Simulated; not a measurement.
Pressure series in Cr2GeC

The reference is Cr$_{2}$GeC (space group P6_3/mmc, No. 194; a = 2.899 Å, c = 11.892 Å; non-magnetic; a cell from a computed database, its experimental status unchecked).

Cell and atoms are relaxed at each pressure.

The values are results of PBEsol/PAW, no SOC, not measurements.

```csv
variant,c/a ratio,volume per atom
base,4.103,10.82 Å³
pressure −2 GPa,4.100,10.92 Å³
pressure −1 GPa,4.101,10.87 Å³
pressure 0.3 GPa,4.103,10.80 Å³
pressure 0.7 GPa,4.103,10.78 Å³
pressure 1.5 GPa,4.104,10.74 Å³
pressure 3 GPa,4.105,10.67 Å³
pressure 5 GPa,4.108,10.58 Å³
pressure 7.5 GPa,4.111,10.48 Å³
pressure 10 GPa,4.114,10.38 Å³
```

Load acts through the strain it causes; cell and atoms are relaxed under it. Stability against distortions was not tested. No other phases were tried under pressure. Seeded moments were not kept for the base. All final runs are without spin polarisation. Cr2GeC has a high density of states at the Fermi level and may be magnetic at this level.
